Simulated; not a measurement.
Start of a relaxation of (Zr,La,Nb)OO alloy cell LaNbZr6O16 (polar orthorhombic (Pca2_1) start), prepared with a machine-learned potential:

```xyz
24
Lattice="-0.0064 5.1593 5.2018 0.0212 -5.2051 5.2473 5.4079 -5.1966 0.0305" Properties=species:S:1:pos:R:3 pbc="T T T"
Zr     0.1973    -3.8357     6.4120
Zr     0.1564     1.3337     6.5291
Zr     5.2826    -6.5740     3.8705
Zr     5.2262    -1.4905     3.9011
La     2.6084     1.2598     3.8249
Nb     2.5574    -3.8453     3.8948
Zr     2.9061    -1.4050     6.5353
Zr     2.8489    -6.6274     6.5073
O      1.9114    -4.9166     6.9926
O      2.0290     0.3677     7.2794
O      3.3107    -5.5101     4.5136
O      3.6078    -0.5174     4.8395
O      0.6937     0.1527     4.8496
O      0.7050    -4.7393     4.4552
O      4.7178    -5.4538     2.1224
O      4.5424    -5.4858     7.3908
O      4.0649    -2.6950     7.7058
O      3.8571    -2.7995     2.6255
O      1.3240     2.8508     5.2084
O      1.6280    -2.5302     5.1384
O      4.2748    -7.7988     5.2692
O      4.1684    -3.0094     5.1224
O      1.1695    -2.3935     7.6713
O      1.2990    -2.4259     2.6170
```

Level of theory: PBE (plane waves to 420 eV, PAW). No spin–orbit coupling; the runs are not spin-polarised. Its k-point mesh 4×4×4, Fermi–Dirac width 0.01 eV.

Held fixed: nothing of the cell; free forces relaxed under 0.03 eV/Å.

Question: What does it relax into, and how much energy is released?

Answer: The energy falls by 0.211 eV, and the end has space group P1.

```xyz
24
Lattice="-0.0483 5.2053 5.1847 0.0821 -5.1823 5.1613 5.4621 -5.2616 0.0054" Properties=species:S:1:pos:R:3 pbc="T T T"
Zr     0.2473    -3.8562     6.1362
Zr     0.1496     1.4142     6.4297
Zr     5.3564    -6.3958     3.5842
Zr     5.2694    -1.5183     3.7588
La     2.6946     1.2901     3.7120
Nb     2.7477    -3.9163     3.7800
Zr     2.7121    -1.2135     6.3955
Zr     2.8501    -6.5499     6.3700
O      1.6262    -5.2005     7.2611
O      1.8596     0.3650     7.3398
O      3.4665    -5.5313     4.6127
O      3.7963    -0.4614     4.8980
O      0.9536    -0.0945     4.9835
O      0.9391    -4.9269     4.5237
O      4.4389    -5.0811     2.2883
O      4.4827    -5.3109     7.3617
O      4.0159    -2.4850     7.3761
O      3.6898    -2.5797     2.5588
O      1.4227     2.7882     5.1822
O      2.0001    -2.8078     5.1764
O      4.5414    -7.8207     5.0458
O      4.5130    -3.1964     4.7422
O      1.1046    -2.4101     7.5070
O      1.1370    -2.5594     2.6848
```
